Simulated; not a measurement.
AlP under a change: biaxial strain +2.49 %, plane normal [001], relaxed out of plane

Start from AlP in the zinc blende structure (space group F-43m, No. 216; a = 5.4786 Å). Axes: x, y, z lie along the cube axes.

The change: tensile biaxial strain of 2.49 % in the plane normal to [001], as in epitaxy on a mismatched substrate; the out-of-plane cell vector and the atoms relax.

Method: r2SCAN, scalar-relativistic without spin-orbit coupling. Settings: 10×10×10 k-points, 0.05 eV Fermi–Dirac smearing.

The space group changes from F-43m (No. 216) to I-4m2 (No. 119) and the shortest interatomic distance rises by 0.0202 Å to 2.393 Å. The energy grows by 11 meV/atom and the pressure (mean of the normal stresses, compression positive) goes from zero to -2.14 GPa. The band gap shrinks by 0.28 eV to 1.65 eV and the gap character amounts to indirect, Γ → M. The smallest direct gap drops by 0.39 eV to 3.52 eV and the electron mass changes from 0.76 mₑ along k, 0.25 mₑ across (at X) to 0.81 mₑ along k, 0.27 mₑ across (at X). The valence-band top at Γ (three highest levels, from the VBM) changes from 0.00, 0.00, 0.00 eV to 0.00, -0.23, -0.23 eV and the out-of-plane strain is -2.51 %. The ratio −ε⊥/ε∥ is 1.01 and the mean in-plane stress (compression positive) amounts to -3.2 GPa.

Final structure (turned so that z lies along the plane normal):

```
CELL_PARAMETERS angstrom
      3.97043     0.00000     0.00000
      0.00000     3.97043     0.00000
      1.98521    -1.98521     2.67065
ATOMIC_POSITIONS crystal
  P  0.75000 0.75000 0.50000
  Al 0.00000 0.00000 0.00000
```

Effective masses come from finite differences of ±0.01 Å⁻¹. Along k means along the line from Γ to the band edge. Whether these cells are dynamically stable was not tested. Labels are those of the standard path for the cell's own space group.
